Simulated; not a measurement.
System: cubic perovskite RbCaF3 (cubic form, which distorts at low temperature). Method: PBE (PAW).

Run with plane-wave cutoff 520 eV, 8×8×8 k mesh, Fermi–Dirac smearing 0.01 eV, scalar-relativistic PAW data made under PBE.

Pressure at four volumes; x = ln(V/18.398 Å³). One pressure is withheld.

```tsv
V (Å³/atom)	x	P (GPa)
17.294	-0.0619	3.37
18.398	0.0000	0.00
19.134	0.0392	-1.69
19.502	0.0583	?
```

Pass a parabola P(x) through the three rows shown, estimate the bulk modulus and its pressure derivative near zero pressure, and predict the withheld pressure.

Slopes between the rows: (0.00 − (3.37))/(0.0000 − (-0.0619)) = -54.44 and (-1.69 − (0.00))/(0.0392 − (0.0000)) = -43.11 GPa. Their difference over the span 0.1011 is c = 11.33/0.1011 = 112.1 GPa, so P(x) = 3.37 + (-54.44)(x − (-0.0619)) + 112.1 (x − (-0.0619))(x − (0.0000)). At the middle row B = −dP/dx = −[-54.44 + 112.1 × 0.0619] = 47.5 GPa, and B′ = dB/dP = 2c/B = 4.7. At x = 0.0583 the parabola gives -2.39 GPa; the run gives -2.41 GPa. The Birch–Murnaghan fit to the energies at all volumes has B0 = 47.2 GPa and B′ = 4.6.

Note: the relaxation could not lower the start's symmetry, so the cell can be a saddle point above a distorted one.
